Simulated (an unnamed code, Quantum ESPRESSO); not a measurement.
An unnamed-code input for a self-consistent single point of Cu3Rh (P6_3/mmc, 8 atoms in the cell) (DFT, PBEsol, plane waves, PAW files made with PBE):

Unnamed-code input:
```yaml
# Cu3Rh
crystal:
  lattice:
    - [5.159513, 0.000000, 0.000000]
    - [-2.579756, 4.468269, 0.000000]
    - [0.000000, 0.000000, 4.169461]
  atoms:
    - { symbol: Cu, position: [0.327840, 0.163920, 0.750000] }
    - { symbol: Cu, position: [0.672160, 0.836080, 0.250000] }
    - { symbol: Cu, position: [0.163920, 0.327840, 0.250000] }
    - { symbol: Cu, position: [0.836080, 0.672160, 0.750000] }
    - { symbol: Cu, position: [0.836080, 0.163920, 0.750000] }
    - { symbol: Cu, position: [0.163920, 0.836080, 0.250000] }
    - { symbol: Rh, position: [0.666667, 0.333333, 0.250000] }
    - { symbol: Rh, position: [0.333333, 0.666667, 0.750000] }
kpoints:
  mp_grid: { grid: [5, 5, 5] }
hamiltonian:
  xc: pbesol
  pseudopotentials: { paw: { folder: ./paw }, kind: paw }
scf:
  occupations: { method: gaussian, width: 0.05 eV }
output:
  forces: true
  eigenvalues: true
  stress: true
```

**Question.** Give the Quantum ESPRESSO input for the same structure, mesh, smearing and functional.

**Answer.** This is the input that was run; spellings and numerical settings could be chosen otherwise.

```fortran
&CONTROL
 calculation = 'scf',
 outdir = './tmp',
 pseudo_dir = './',
 tprnfor = .true.,
 tstress = .true.,
/
&SYSTEM
 ibrav = 0,
 nat = 8,
 ntyp = 2,
 ecutwfc = 50,
 ecutrho = 400,
 occupations = 'smearing',
 smearing = 'gauss',
 degauss = 0.0036749,
/
&ELECTRONS
 conv_thr = 1.0e-11,
/
ATOMIC_SPECIES
Cu    63.5460  cu_pbesol_v1.2.uspp.F.UPF
Rh   102.9055  rh_pbesol_v1.4.uspp.F.UPF
CELL_PARAMETERS {angstrom}
   5.159512810     0.000000000     0.000000000
  -2.579756405     4.468269165     0.000000000
   0.000000000     0.000000000     4.169461000
ATOMIC_POSITIONS {alat}
Cu    0.245880000    0.141958884    0.606083533
Cu    0.254120000    0.724066520    0.202027844
Cu    0.000000000    0.283917768    0.202027844
Cu    0.500000000    0.582107635    0.606083533
Cu    0.754120000    0.141958884    0.606083533
Cu   -0.254120000    0.724066520    0.202027844
Rh    0.500000000    0.288675135    0.202027844
Rh    0.000000000    0.577350269    0.606083533
K_POINTS {automatic}
5 5 5  0 0 0
```

Basis settings and potentials, where a program has them, do not carry over. This input uses DFT, PBEsol, plane waves, GBRV 1.5 ultrasoft (PBESOL) pseudopotentials.

The starting cell comes from a database of computed structures (which also holds hypothetical and non-ambient phases and stackings), without a prior relaxation at this level. Its lattice was rescaled by a random factor within 2.5 % of one. For this run, on top of that: lattice scaled by 0.98.
